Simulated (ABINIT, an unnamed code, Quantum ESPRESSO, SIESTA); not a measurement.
One structure in several programs: Li3N (P6/mmm, 4 atoms in the cell)

Self-consistent single point.

```
Li3N
1.0
    3.57255     0.00000     0.00000
   -1.78628     3.09392     0.00000
    0.00000     0.00000     3.81494
Li N
3 1
Cartesian
  0.00000   0.00000   1.90747
  0.00000   2.06261   0.00000
  1.78628   1.03131   0.00000
  0.00000   0.00000   0.00000
```

Shared settings, as the unnamed code writes them: kpoints.mp_grid.grid = 1 1 1; scf.occupations.method = fixed. Potentials and cutoffs stand in the table.

| code | model | pressure (GPa) | cutoff |
|---|---|---|---|
| SIESTA | GGA PBE, numerical atomic orbitals TZP, PseudoDojo PBE standard norm-conserving potentials (rewritten from UPF to PSML) | 6.41 | grid 400 Ry |
| Quantum ESPRESSO | PBE, SSSP 1.1.2 efficiency (PBE) pseudopotentials | 5.67 | 45 Ry |
| unnamed code | PBE, default PAW files | 5.36 | 30.9 Ry |
| ABINIT | PBE, PAW (JTH v2.0 PBE PAW) | 5.89 | 26 Ha |

The spread over the programs that give each value: pressure within 1.05 GPa.

SIESTA uses small atom-centred bases, whose incompleteness enters pressures, forces and empty levels differently from a plane-wave cutoff. The unnamed code's pressure is given at a fixed set of plane waves, as the other plane-wave codes print theirs; with its correction for the finite basis it is 5.59 GPa (the shift shows how far the cutoff is from converged).

On the base mesh (6 6 5) the same programs gave: the unnamed code pressure 2.53 GPa, gap on the mesh 1.198 eV; Quantum ESPRESSO pressure 2.73 GPa, gap on the mesh 1.199 eV; ABINIT pressure 2.75 GPa; SIESTA pressure 3.01 GPa.

The values differ from the base mesh's, so the mesh still matters here: the table compares the programs at equal settings.

The starting cell comes from a database of computed structures (which also holds hypothetical and non-ambient phases and stackings), without a prior relaxation at this level. Its lattice was rescaled by a random factor within 2.5 % of one.

Left out of this page: GPAW, Elk and FLEUR (not drawn, or without a comparable value); CP2K (on another mesh).

Keys are those of the unnamed code.
